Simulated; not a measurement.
Worked example: zone-centre phonon calculation of the (001) slab of Zr (cut from a parent of space group no. 194; 4 atoms in the cell).

Level of theory: PBE (plane waves, PAW).

```
Zr
1.0
    3.21942     0.00000     0.00000
   -1.60971     2.78810     0.00000
    0.00000     0.00000    17.76890
Zr
4
Direct
  0.99385   0.97464   0.72532
  0.01443   0.01564   0.43017
  0.34716   0.67534   0.27498
  0.64457   0.33438   0.56954
```

Reference input (self-consistent single point, DFT, PBE, plane waves, default PAW files): basis.ecutwfc = 30.9 Ry; kpoints.mp_grid.grid = 7 7 1; hamiltonian.xc = pbe; hamiltonian.pseudopotentials = {kind: paw} (the program's default PAW files); scf.occupations.method = fermi_dirac; scf.occupations.width = 0.0073 Ry. This run's input differs from it in these lines:

```diff
@@ -23,6 +23,6 @@
     width: 0.0073 Ry
-output:
-  forces: true
-  eigenvalues: true
-  stress: true
+  convergence:
+    dr2_threshold: 1.0e-04 eV
+phonons:
+  method: dfpt
```

Output, abridged:

```
SCF iter   1: F=—  HF=-16733.303082 eV  |F-HF|=—  |Δ(HF+E_count)|=         —  Δρ=4.86e-3  dr2=6.42e-1  ethr=1.77e-3  ⟨swp⟩=4.2  Hψ=6522  notcnv=0
all-band conjugate gradients solve this SCF's bands
automatic band count: the SCF goes on with 34 bands, as 29 were too few: the levels above may hold too much charge
preconditioner: auto → LDOS
SCF iter   2: F=—  HF=-16733.292161 eV  |F-HF|=—  |Δ(HF+E_count)|=   1.09e-2  Δρ=1.32e-3  dr2=7.09e-3  ethr=1.34e-3  ⟨swp⟩=1.0  Hψ=1051  notcnv=0
   [... lines left out ...]
SCF iter   4: F=—  HF=-16733.291956 eV  |F-HF|=—  |Δ(HF+E_count)|=   1.17e-4  Δρ=1.68e-4  dr2=3.55e-4  ethr=6.69e-6  ⟨swp⟩=1.0  Hψ=850  notcnv=0
iter 5 did not close the SCF: its close was put off for the readings that it lacked (scf_convergence_deferred on its scf_iter line)
SCF iter   5: F=-16733.291926 eV  HF=-16733.291950 eV  |F-HF|=2.43e-5  |Δ(HF+E_count)|=   5.80e-6  Δρ=4.02e-5  dr2=2.70e-5  ethr=7.40e-7  ⟨swp⟩=1.0  Hψ=850  notcnv=0
SCF iter   6: F=-16733.291949 eV  HF=-16733.291950 eV  |F-HF|=1.26e-7  |Δ(HF+E_count)|=   3.92e-7  Δρ=1.03e-5  dr2=3.78e-7  ethr=5.62e-8  ⟨swp⟩=11.5  Hψ=7219  notcnv=0
SCF 1 converged in 6 iterations: F = -16733.291949 eV  dr2 = 3.78e-7
DFPT response loops at Γ: preconditioner auto → none (partly filled bands, converged f_vac=0.311); β = 0.50; Broyden in place of MSR1
phonon interpolation: 2 periodic images of 2 blocks of the force constants (a block to an ordered pair of atoms and a translation) lie up to 3.74e-3 Å farther …
Free energy (F): -16733.291949 eV
Internal energy: -16733.011378 eV  (E = F + TS)
E sigma→0 (E₀):  -16733.151664 eV
Entropy (-TS):   -0.280571 eV (-70.143 meV/atom)
Fermi energy:    6.579615 eV
--- Phonons (Γ-DFPT): 12 representative perturbations + reference, on 25 of 49 k-points (Σ response iterations 40) ---
   [... lines left out ...]
  ASR residual: 1.176e-2 → 0.000e0 eV/Å²; symmetrization residual: 6.588e-6 eV/Å²
  ASR residual per site (eV/Å²): 1.03e-2 6.61e-3 1.18e-2 6.30e-3
  Γ frequencies (cm⁻¹): 0.00 0.00 0.00 26.65 30.16 30.93 41.47 60.45 62.66 68.87 82.86 157.04
  non-analytic LO–TO correction: not included (Born effective charges unavailable; polar crystals: no LO–TO splitting at Γ)
```

The run converged in 6 iterations.  The full log also holds: “iter 5 did not close the SCF: its close was put off for the readings that it lacked (scf_convergence_deferred on its scf_iter line)”.

Summary of the result:
```
Item                                                                                             Value
--------------------------------------------------------  --------------------------------------------
Free energy E − TS (on the zero of these files)                                         -16733.2919 eV
Fermi level (on the code's own zero)                                                           6.58 eV
Zone-centre frequencies (cm⁻¹; negative means imaginary)  0, 0, 0, 27, 30, 31, 41, 60, 63, 69, 83, 157
```

The starting cell was generated: these elements placed on a structure prototype, without a prior relaxation; it need not be a known phase or ordering of this composition. The slab is cut from that crystal, and its faces are unrelaxed. Its layers follow the double-hcp stacking (ABAC), not the hcp stacking (ABAB) of ordinary zirconium. Its atoms were displaced at random, and forces of up to 0.92 eV/Å act on them, so the frequencies describe the curvature at this geometry, not the vibrations of a relaxed slab.

Cost on one core of a shared machine: roughly 3 min.

Keys are those of the program.
